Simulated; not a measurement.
```yaml
crystal:
  lattice:
    - [1.91042, 1.10298, 9.39105]
    - [-1.91042, 1.10298, 9.39105]
    - [0.00000, -2.20597, 9.39105]
  atoms:
    - { symbol: Zn, position: [0.00001, 0.00001, 0.00001] }
    - { symbol: Zn, position: [0.77771, 0.77771, 0.77771] }
    - { symbol: Zn, position: [0.55543, 0.55543, 0.55543] }
    - { symbol: S, position: [0.91673, 0.91673, 0.91673] }
    - { symbol: S, position: [0.47217, 0.47217, 0.47217] }
    - { symbol: S, position: [0.69460, 0.69460, 0.69460] }
```

No spin polarisation.

A single point on ZnS with a change (isotropic strain +0.98 %), its geometry relaxed with PBEsol.

Method: r2SCAN (PAW, no spin-orbit coupling). Γ-centred 10×10×10 mesh, Fermi–Dirac width 0.05 eV.

Question: Predict the width of the top valence band.

Answer: 1.61 eV.

Question: What is the computed gap character?

Answer: Direct at Γ.

Question: Predict the band gap.

Answer: 2.70 eV.

Single points use the geometry relaxed with PBEsol. No phonon test of stability was made. The cell was made from ZnS (space group R3m, No. 160) by this change: isotropic strain +0.98 %. This is not the structure that ZnS has at room temperature and ambient pressure.
